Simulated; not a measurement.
Start from SrO in the rock salt structure (space group Fm-3m, No. 225; a = 5.1951 Å). Axes: x, y, z lie along the cube axes.

It is then changed as follows: a free-standing slab of 7 layers (14 atoms, 2 a layer) is cut normal to the z axis, with 15 Å of vacuum and the in-plane cell held at bulk.

The values are results of PBE (PAW, scalar-relativistic without spin-orbit coupling), earlier PAW set, not measurements.

### Question
Give the band edges at the high-symmetry points of the new zone, measured from its valence-band maximum.

### Answer
```json
[
 {"point": "Γ", "valence edge (eV)": "0.00", "conduction edge (eV)": "2.50"},
 {"point": "X", "valence edge (eV)": "-0.51", "conduction edge (eV)": "4.75"},
 {"point": "M", "valence edge (eV)": "-0.13", "conduction edge (eV)": "3.34"}
]
```

The gap is 2.50 eV, direct at Γ.

Whether these cells are dynamically stable was not tested. k-point labels follow each cell's own Brillouin zone.
